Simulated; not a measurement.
Structure of amorphous W20Re10Os10B10 (periodic cell): The frame is taken from the quench, at a set temperature of 300 K (mean kinetic temperature of the stretch 343 K), run with the CHGNet potential and a short-range wall. The volume is set by the preparation, not predicted. It is a model cell: composition and starting density were chosen by hand, and all elements were melted together. Levels lie close to the Fermi energy in this frame, and no moments were tried. The stretch lasted under a few ps.

```
OsReW2B
1.0
    8.75897     0.00000     0.00000
    0.00000     8.75897     0.00000
    0.00000     0.00000     8.75897
W Re Os B
20 10 10 10
Direct
  0.22661   0.69508   0.96056
  0.58309   0.16833   0.72869
  0.61097   0.91934   0.90339
  0.44001   0.92333   0.55000
  0.27648   0.34919   0.07315
  0.84665   0.96184   0.33640
  0.81721   0.38642   0.76881
  0.77556   0.43997   0.43882
  0.51699   0.40839   0.57921
  0.16256   0.05030   0.07019
  0.00001   0.78522   0.13276
  0.11676   0.93615   0.55908
  0.48528   0.66474   0.07873
  0.27297   0.82347   0.29018
  0.00769   0.25698   0.26169
  0.97126   0.90873   0.85613
  0.96157   0.69578   0.44197
  0.05465   0.40473   0.53685
  0.49555   0.17121   0.04899
  0.84384   0.12598   0.03048
  0.57276   0.68517   0.44248
  0.53403   0.42533   0.90501
  0.28722   0.20562   0.60129
  0.76479   0.66533   0.89212
  0.28441   0.60873   0.52574
  0.06368   0.19647   0.80601
  0.99842   0.45936   0.99568
  0.32532   0.12609   0.32757
  0.74745   0.38895   0.10829
  0.17772   0.54343   0.25239
  0.55501   0.91680   0.23391
  0.24555   0.46084   0.77065
  0.66626   0.18914   0.31542
  0.48291   0.68210   0.74665
  0.87582   0.16037   0.56702
  0.47753   0.43093   0.27774
  0.00165   0.63845   0.73112
  0.31180   0.99433   0.82508
  0.75965   0.85240   0.63044
  0.74629   0.67025   0.21913
  0.93991   0.51385   0.25422
  0.74346   0.59788   0.64269
  0.23821   0.76662   0.71521
  0.38228   0.90116   0.05109
  0.50280   0.16234   0.49196
  0.09538   0.99731   0.30575
  0.78018   0.87865   0.07581
  0.81614   0.08388   0.79539
  0.35408   0.25381   0.84743
  0.27142   0.36729   0.39162
```

Computed with PBE, scalar-relativistic without spin-orbit coupling (plane waves to 420 eV, PAW). Sampling: one k-point at (1/4, 1/4, 1/4); Fermi-Dirac width 0.1 eV; no spin polarisation. One k-point is coarse where levels lie close to the Fermi energy, as here: forces can move by some tenths of an eV/Å on a denser mesh.

Problem. What static pressure (without the ions' kinetic part) does the frame have on this sampling and cutoff?

Solution. 10.17 GPa

Problem. Predict the force on each atom.

Solution. 
```tsv
atom	Fx	Fy	Fz
W1	-0.51	1.05	-0.11
W2	0.37	-2.22	0.65
W3	0.12	1.04	-0.45
W4	0.66	0.11	-0.06
W5	-2.38	0.09	-0.79
W6	-0.40	-0.41	0.58
W7	-1.47	-1.55	-0.04
W8	-0.47	-0.43	-1.55
W9	-1.10	1.53	1.41
W10	0.22	0.40	-0.19
W11	1.12	-0.12	0.42
W12	-0.88	1.02	0.15
W13	0.33	-1.39	1.02
W14	1.14	-0.41	-0.11
W15	0.17	-0.95	0.72
W16	2.03	-0.97	0.18
W17	0.78	-0.13	-0.31
W18	1.30	-0.85	0.77
W19	1.12	-2.09	0.97
W20	-0.40	-0.39	1.33
Re21	-0.14	0.47	0.66
Re22	1.33	0.89	-0.80
Re23	-1.09	-0.22	0.27
Re24	-0.76	-1.14	1.88
Re25	0.20	1.80	-1.88
Re26	0.41	0.94	-0.27
Re27	1.54	0.81	-0.40
Re28	0.34	-0.37	-1.98
Re29	-1.61	0.93	-0.06
Re30	-0.97	1.60	-0.25
Os31	0.84	0.48	-0.53
Os32	0.85	-0.26	1.28
Os33	-0.36	-0.10	0.81
Os34	-0.18	0.89	0.82
Os35	-1.04	-0.82	-0.95
Os36	1.00	0.22	-0.93
Os37	2.28	1.07	-1.06
Os38	-0.05	-1.42	-0.24
Os39	-0.40	0.58	0.70
Os40	-0.72	0.31	-0.12
B41	-0.50	-0.38	-0.61
B42	-0.69	0.76	-0.54
B43	0.25	0.59	0.13
B44	-0.15	0.46	0.24
B45	0.93	-0.45	0.09
B46	-0.67	0.15	0.48
B47	-0.94	-0.28	0.37
B48	-0.54	1.04	-2.17
B49	-0.68	-1.16	-0.85
B50	-0.25	-0.68	1.27
```
(forces in eV/Å)
